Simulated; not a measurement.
Start from BaTiO3 in the cubic perovskite structure (space group Pm-3m, No. 221; a = 3.970 Å).

Now apply this change: cell and atoms relaxed at a pressure of 9 GPa.

Levels (PAW): PBEsol (420 eV, no spin-orbit coupling); r2SCAN (500 eV, spin-orbit coupling left out); HSE06 (420 eV, no spin-orbit coupling).

At the geometry relaxed with PBEsol, these levels gave the following band gaps, in shuffled order: (a) 3.39 eV, (b) 1.91 eV, (c) 2.33 eV.

Q: Match each gap to its level.

A: (a) HSE06; (b) PBEsol; (c) r2SCAN.

Single points use the geometry relaxed with PBEsol. HSE06 was sampled on its mesh, a few special points and the semilocal edge points, so its gap is an upper bound. Load acts through the strain it causes; cell and atoms are relaxed under it. No phonon test of stability was made. Competing high-pressure phases were not computed. All final runs are without spin polarisation. Many cubic perovskites are stable only at high temperature; tilts and polar distortions were not tested. This is not the structure that BaTiO3 has at room temperature and ambient pressure.
